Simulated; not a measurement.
A computed series for Cs2SnI6: response to strain

The reference is Cs₂SnI₆ (space group Fm-3m, No. 225).

```
CELL_PARAMETERS angstrom
      0.00000     5.77512     5.77512
      5.77512     0.00000     5.77512
      5.77512     5.77512     0.00000
ATOMIC_POSITIONS crystal
  Cs 0.25000 0.25000 0.25000
  Cs 0.75000 0.75000 0.75000
  Sn 0.00000 0.00000 0.00000
  I  0.75152 0.24848 0.24848
  I  0.24848 0.75152 0.75152
  I  0.24848 0.75152 0.24848
  I  0.75152 0.24848 0.75152
  I  0.24848 0.24848 0.75152
  I  0.75152 0.75152 0.24848
```

Cartesian axes are those of the cell as printed.

Strains are applied to the cell and any free atomic positions relax; under biaxial strain the out-of-plane vector relaxes too.

Method: PBEsol (plane waves to 420 eV, PAW, no spin-orbit coupling).

Notes on the quantities. pressure: mean of the normal stresses, compression positive; energy relative to the base: free energy F.

```tsv
case	pressure	energy relative to the base	volume per atom	space group
base	0.0 GPa	0 meV/atom	42.80 Å³	Fm-3m (No. 225)
biaxial strain −3.47 %, plane normal [001], relaxed out of plane	___	+6.0 meV/atom	___	I4/mmm (No. 139)
biaxial strain −0.38 %, plane normal [001], relaxed out of plane	0.0 GPa	+0.1 meV/atom	42.68 Å³	I4/mmm (No. 139)
isotropic strain −1.95 %	0.8 GPa	+6.0 meV/atom	40.35 Å³	Fm-3m (No. 225)
isotropic strain −0.24 %	0.1 GPa	+0.1 meV/atom	42.50 Å³	Fm-3m (No. 225)
isotropic strain +5.47 %	-0.9 GPa	+27 meV/atom	50.22 Å³	Fm-3m (No. 225)
uniaxial strain ε_xx = +5.81 %	-0.5 GPa	+5.9 meV/atom	45.29 Å³	I4/mmm (No. 139)
```

**Question.** Complete the table.

**Answer.** 
- biaxial strain −3.47 %, plane normal [001], relaxed out of plane, pressure: 0.5 GPa
- biaxial strain −3.47 %, plane normal [001], relaxed out of plane, volume per atom: 41.37 Å³

Whether these cells are dynamically stable was not tested. All final runs are without spin polarisation.

The program is an electronic-structure code.
